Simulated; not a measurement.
**Pressure series in PbF2**

Consider PbF2 in the fluorite structure (space group Fm-3m, No. 225).

Space group Fm-3m (No. 225); a = b = c = 6.001 Å, α = β = γ = 90.00°

| atom | site | symmetry | x | y | z |
|---|---|---|---|---|---|
| Pb | 4a | m-3m | 0.0000 | 0.0000 | 0.0000 |
| F | 8c | -43m | 0.2500 | 0.2500 | 0.2500 |
(The calculation used a cell of 3 atoms; values per cell refer to that cell.)

Cell and atoms are relaxed at each pressure.

Level of theory: PBE, PAW, 420 eV (scalar-relativistic without spin-orbit coupling).

| case | lattice parameter a | band gap |
|---|---|---|
| base | 6.001 Å | 4.42 eV |
| pressure −2 GPa | 6.066 Å | 4.41 eV |
| pressure −1 GPa | 6.032 Å | 4.42 eV |
| pressure 0.9 GPa | 5.975 Å | 4.42 eV |
| pressure 2.1 GPa | 5.942 Å | 4.42 eV |
| pressure 4.5 GPa | 5.885 Å | 4.41 eV |
| pressure 9 GPa | 5.794 Å | 4.39 eV |
| pressure 15 GPa | 5.698 Å | 4.36 eV |
| pressure 22.5 GPa | 5.602 Å | 4.31 eV |
| pressure 30 GPa | 5.523 Å | 4.25 eV |

Spin-orbit coupling, missing from the scalar runs, can matter with Pb. Load acts through the strain it causes; cell and atoms are relaxed under it. No phonon test of stability was made. Competing high-pressure phases were not computed.
